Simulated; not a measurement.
## Smallest direct gap on the k points sampled of fluorite ZrO2 (high-temperature phase) at several levels of theory

No measured value is used here.

| level (code) | value (eV) | cell (Å³/atom) |
|---|---|---|
| LDA+SOC | 3.66 | 10.99 |
| revPBE | (withheld) | 11.32 |
| RPBE | (withheld) | 10.99 |
| PBE-D3(BJ) | 3.81 | 10.97 |
| r²SCAN+SOC | 4.29 | 10.99 |
| B3LYP (VWN-RPA form) | (withheld) | 10.99 |
| HSE06-D3(BJ) | 5.51 | 10.65 |
| r²SCANh | 5.18 | 10.91 |
| Hartree–Fock | 13.94 | 10.99 |

Task: What belongs in the gaps?

Result: 
- revPBE, value (eV): 3.75
- RPBE, value (eV): 3.88
- B3LYP (VWN-RPA form), value (eV): 5.73

At these levels the smallest gap is indirect and lower: LDA+SOC 3.25, revPBE 3.31, RPBE 3.41, PBE-D3(BJ) 3.36, r²SCAN+SOC 3.89, B3LYP (VWN-RPA form) 5.30, HSE06-D3(BJ) 5.08, r²SCANh 4.79, Hartree–Fock 13.89 eV. Computed values are for a static lattice. Levels without +SOC have no spin–orbit coupling; where heavier elements are present it shifts gaps, mostly down, and can invert bands.  LDA+SOC, revPBE, RPBE, PBE-D3(BJ), r²SCAN+SOC, B3LYP (VWN-RPA form), HSE06-D3(BJ), r²SCANh, Hartree–Fock: symmetry holds this phase in the static calculation, where it need not be a minimum. Values are at a cell published in a first-principles study (10.99 Å³/atom), except: revPBE at the level's own equilibrium cell; PBE-D3(BJ) at the level's own equilibrium cell; HSE06-D3(BJ) at the level's own equilibrium cell; r²SCANh at the level's own relaxed cell. Cutoffs and k meshes differ between the levels. The program's density-functional and Hartree–Fock values are scalar-relativistic unless marked +SOC, with PAW data made under PBE.
